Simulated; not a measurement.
Base system: SnTe in the rock salt structure (space group Fm-3m, No. 225; a = 6.409 Å). Axes: x, y, z lie along the cube axes.

All numbers come from plane-wave PAW DFT at the PBE level (unnamed code 420 eV), no spin-orbit coupling, earlier PAW set.

Strains are applied to the cell and any free atomic positions relax; under biaxial strain the out-of-plane vector relaxes too; under stress the whole cell relaxes.

One change was made to it. Results:

The energy grows by 41 meV/atom; the shortest interatomic distance falls by 0.016 bohr, from 6.056 bohr to 6.040 bohr; the band gap changes from 0.05 eV to zero.

### Question
Which change produced these results?
A. biaxial strain −4.18 %, plane normal [001], relaxed out of plane
B. uniaxial stress, 5 GPa tension along x
C. uniaxial stress, 3 GPa tension along x
D. uniaxial stress, 3 GPa compression along z

### Answer
B, uniaxial stress, 5 GPa tension along x. For comparison, the energy relative to the base in the other runs: uniaxial stress, 3 GPa compression along z gives +6.6 meV/atom; uniaxial stress, 3 GPa tension along x gives +11 meV/atom; biaxial strain −4.18 %, plane normal [001], relaxed out of plane gives +50 meV/atom.

With Te present, leaving out spin-orbit coupling can change the band edges. Stability under load was not tested beyond the relaxation. All final runs are without spin polarisation. Gaps under 0.05 eV, about the width of the smearing, are given as zero. A zero or small gap of SnTe can be the functional's error rather than a property of the material.
